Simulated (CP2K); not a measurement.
# Converging shifted k-point meshes: PtS2 (P3m1, 3 atoms in the cell)

```
CELL_PARAMETERS angstrom
      3.52230     0.00000     0.00000
     -1.76115     3.05040     0.00000
      0.00000     0.00000     5.01480
ATOMIC_POSITIONS crystal
  Pt 0.00000 0.00000 0.00997
  S  0.33333 0.66667 0.23000
  S  0.66667 0.33333 0.77000
```

Computed with PBE, GPW, DZVP-MOLOPT-SR-GTH basis, GTH-PBE potentials (GTH_POTENTIALS) run with CP2K 2026.2.

Base settings: CUTOFF = 500 Ry; REL_CUTOFF = 50 Ry; SMEAR/METHOD = FERMI_DIRAC; ELECTRONIC_TEMPERATURE = 580.23 K; KPOINTS/SCHEME = MONKHORST-PACK 4 4 2; GAMMA_CENTERED = T; XC_FUNCTIONAL = PBE; Pt/BASIS_SET = DZVP-MOLOPT-SR-GTH-q18; Pt/POTENTIAL = GTH-PBE-q18; S/BASIS_SET = DZVP-MOLOPT-SR-GTH-q6.

In this ladder: GAMMA_CENTERED = default.

Only quantities that move along the ladder and can be compared are tabulated.

The starting cell has typed, rounded lattice constants, without a prior relaxation at this level. Its lattice was rescaled by up to half a per cent. One atom was moved a little off its site on purpose. Values carry the incompleteness of an atom-centred basis. In the base run, with a pressure of about 14 GPa the cell is away from its equilibrium volume at this level. In the base run, forces exceed 1 eV/Å.

| KPOINTS/SCHEME | free energy less the last step's (meV/atom) | pressure (GPa) | largest difference of a force vector from the last step's (eV/Å) |
|---|---|---|---|
| MACDONALD 2 2 1 0 0 0.5 | 75.45 | 15.42 | 0.954 |
| MONKHORST-PACK 2 2 2 | 98.18 | 14.77 | 0.896 |
| MACDONALD 3 3 2 0.1666666667 0.1666666667 0 | 6.59 | 13.76 | 0.142 |
| MONKHORST-PACK 4 4 2 | -0.11 | 13.78 | 0.027 |
| MACDONALD 4 4 3 0 0 0.1666666667 | 1.86 | 13.89 | 0.038 |
| MACDONALD 5 5 3 0.1 0.1 0.1666666667 | 0.67 | 13.84 | 0.005 |
| MONKHORST-PACK 6 6 4 | -0.41 | 13.80 | 0.004 |
| MACDONALD 7 7 4 0.07142857143 0.07142857143 0 | -0.21 | 13.81 | 0.002 |
| MACDONALD 8 8 5 0 0 0.1 | 0.02 | 13.81 | 0.001 |
| MACDONALD 9 9 6 0.05555555556 0.05555555556 0 | 0.03 | 13.81 | 0.000 |
| MONKHORST-PACK 10 10 6 | 0.01 | 13.81 | 0.000 |
| MACDONALD 11 11 7 0.04545454545 0.04545454545 0.07142857143 | 0.00 | 13.81 | 0.000 |
| MACDONALD 13 13 8 0.03846153846 0.03846153846 0 | 0.00 | 13.81 | 0.000 |
| MACDONALD 14 14 9 0 0 0.05555555556 | 0.00 | 13.81 | 0.000 |
| MACDONALD 15 15 10 0.03333333333 0.03333333333 0 | 0.00 | 13.81 | 0.000 |
| MACDONALD 17 17 11 0.02941176471 0.02941176471 0.04545454545 | 0.00 | 13.81 | 0.000 |
| MACDONALD 19 19 12 0.02631578947 0.02631578947 0 | 0.00 | 13.81 | 0.000 |

Coarsest KPOINTS/SCHEME that holds the forces within 0.02 eV/Å of the last step, with all finer ones: MACDONALD 5 5 3 0.1 0.1 0.1666666667; the step before is off by 0.038 eV/Å.

Coarsest KPOINTS/SCHEME that holds the free energy within 5 meV/atom of the last step, with all finer ones: MONKHORST-PACK 4 4 2; the step before is off by 6.6 meV/atom.

Coarsest KPOINTS/SCHEME that holds the pressure within 0.05 GPa of the last step, with all finer ones: MACDONALD 5 5 3 0.1 0.1 0.1666666667; the step before is off by 0.08 GPa.
